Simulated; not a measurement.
A structure of alpha-tellurene on alpha-tellurene off equilibrium:

```
CELL_PARAMETERS angstrom
     11.00216     0.00000     0.00000
     -5.50108     9.52815     0.00000
      0.00000     0.00000    28.60400
ATOMIC_POSITIONS crystal
  Te 0.23809 0.04762 0.31464
  Te 0.38095 0.47619 0.31464
  Te 0.52381 0.90476 0.31464
  Te 0.66667 0.33333 0.31464
  Te 0.80952 0.76190 0.31464
  Te 0.95238 0.19048 0.31464
  Te 0.09524 0.61905 0.31464
  Te 0.00000 0.00000 0.37891
  Te 0.14286 0.42857 0.37891
  Te 0.28571 0.85714 0.37891
  Te 0.42857 0.28571 0.37891
  Te 0.57143 0.71429 0.37891
  Te 0.71429 0.14286 0.37891
  Te 0.85714 0.57143 0.37891
  Te 0.19048 0.23810 0.44318
  Te 0.33333 0.66667 0.44318
  Te 0.47619 0.09524 0.44318
  Te 0.61905 0.52381 0.44318
  Te 0.76190 0.95238 0.44318
  Te 0.90476 0.38095 0.44318
  Te 0.04762 0.80952 0.44318
  Te 0.95238 0.76190 0.55680
  Te 0.80952 0.04762 0.55680
  Te 0.09524 0.47619 0.55680
  Te 0.38095 0.90476 0.55680
  Te 0.23810 0.19048 0.55680
  Te 0.52381 0.61905 0.55680
  Te 0.66667 0.33333 0.55680
  Te 0.14286 0.71429 0.62107
  Te 0.00000 0.00000 0.62107
  Te 0.28571 0.42857 0.62107
  Te 0.57143 0.85714 0.62107
  Te 0.42857 0.14286 0.62107
  Te 0.71429 0.57143 0.62107
  Te 0.85714 0.28571 0.62107
  Te 0.90476 0.52381 0.68534
  Te 0.76190 0.80952 0.68534
  Te 0.04762 0.23810 0.68534
  Te 0.33333 0.66667 0.68534
  Te 0.19048 0.95238 0.68534
  Te 0.47619 0.38095 0.68534
  Te 0.61905 0.09524 0.68534
```

Method: PBE+D3(BJ) (plane waves to 420 eV, PAW). Spin–orbit coupling is left out. Its k-point mesh 3×3×1, Fermi–Dirac width 0.01 eV. A dipole correction is on.

Problem. What forces act on the atoms (eV/Å, in the order given)?

Solution. 
```csv
atom,Fx,Fy,Fz
Te1,0.005,0.006,0.045
Te2,-0.023,-0.032,-0.007
Te3,0.039,-0.004,-0.007
Te4,0.000,0.000,0.074
Te5,0.003,-0.008,0.045
Te6,-0.008,0.001,0.045
Te7,-0.016,0.036,-0.007
Te8,0.000,0.000,-0.165
Te9,0.033,-0.022,-0.041
Te10,-0.036,-0.018,-0.041
Te11,0.040,0.008,-0.080
Te12,0.002,0.040,-0.041
Te13,-0.027,0.031,-0.080
Te14,-0.013,-0.039,-0.080
Te15,-0.097,0.069,-0.025
Te16,0.000,0.000,0.157
Te17,-0.009,0.022,0.128
Te18,0.023,-0.003,0.128
Te19,-0.011,-0.118,-0.025
Te20,-0.015,-0.018,0.128
Te21,0.108,0.050,-0.025
Te22,-0.097,-0.069,0.026
Te23,-0.011,0.118,0.026
Te24,0.023,0.003,-0.128
Te25,-0.009,-0.022,-0.128
Te26,0.108,-0.050,0.026
Te27,-0.015,0.018,-0.128
Te28,0.000,0.000,-0.157
Te29,0.040,-0.008,0.080
Te30,0.000,0.000,0.165
Te31,-0.013,0.039,0.080
Te32,-0.027,-0.031,0.080
Te33,-0.036,0.018,0.041
Te34,0.033,0.022,0.041
Te35,0.002,-0.040,0.041
Te36,-0.023,0.032,0.007
Te37,-0.008,-0.001,-0.045
Te38,0.003,0.007,-0.045
Te39,0.000,0.000,-0.074
Te40,0.005,-0.006,-0.045
Te41,-0.016,-0.036,0.007
Te42,0.039,0.004,0.007
```
